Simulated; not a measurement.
# By hand: energy of one form of SiS2 over another

This concerns the energy of one form of SiS2 over another. The value is E(A) − E(B), in meV per atom.

A: SiS2 (P3₂21), 9 atoms in the cell; this is a structure built by hand that this text hasn't matched to a measured one.
```
S2Si
1.0
    5.65779     0.00000     0.00000
   -2.82890     4.89979     0.00000
    0.00000     0.00000     6.76022
Si S
3 6
Cartesian
 -1.27770   2.21305   2.25341
  1.55119   2.68675   0.00000
  2.55541   0.00000   4.50681
 -1.67981   3.34585   4.03104
  0.77121   1.77211   1.77764
  0.90860   4.68163   6.28445
  3.73750   0.21816   2.72918
  1.14908   1.55394   4.98258
  3.60011   3.12769   0.47577
```

B: SiS2 (Ibam), 6 atoms in the cell.
```yaml
crystal:
  lattice:
    - [0.00000, 0.00000, 5.52669]
    - [5.42214, 0.00000, 0.00000]
    - [-2.71107, 4.76928, -2.76335]
  atoms:
    - { symbol: Si, position: [0.75000, 0.00000, 0.00000] }
    - { symbol: Si, position: [0.25000, 0.00000, 0.00000] }
    - { symbol: S, position: [0.11930, 0.33613, 0.23859] }
    - { symbol: S, position: [0.88070, 0.66387, 0.76141] }
    - { symbol: S, position: [0.38070, 0.09754, 0.76141] }
    - { symbol: S, position: [0.61930, 0.90246, 0.23859] }
```

The program with PAW potentials; structures come from PBE+D3(BJ) relaxations, nuclei static, no net charge. The program runs with its default PAW set. Other levels take these structures, unless marked own geometry. The lattices are those relaxed with PBE+D3(BJ), so at other levels the solids can be strained, which adds to the spread. A dispersion term (D3(BJ), or D4 for r2SCAN) was computed beside these levels and is taken off wherever the name lacks it. No phonons were computed, so the higher form may be unstable once its symmetry is let go.

Total energies of the cells in eV, at zero smearing width. They compare only within one column; the weights balance every element.

| cell | atoms | weight | r2SCAN | r2SCAN+D4 (own geometry) |
|---|---|---|---|---|
| A: SiS2 (P3₂21) | 9 | +1 | -7357.64690 | -7358.75624 |
| B: SiS2 (Ibam) | 6 | −3/2 | -4905.89588 | -4906.53799 |

r2SCAN: (-7357.64690) − 3/2 × (-4905.89588) = 1.197 eV; dividing by 9 atoms gives 133 meV/atom.

r2SCAN+D4 (own geometry): (-7358.75624) − 3/2 × (-4906.53799) = 1.051 eV; dividing by 9 atoms gives 117 meV/atom.

What follows from the r2SCAN value: Against the thermal energy at 300 K, k_BT = 25.9 meV, the difference of 133.0 meV per atom is 5.1 k_BT. To turn the order at 1000 K, where k_BT = 86.2 meV, the higher one would need 1.5 k_B per atom more entropy.
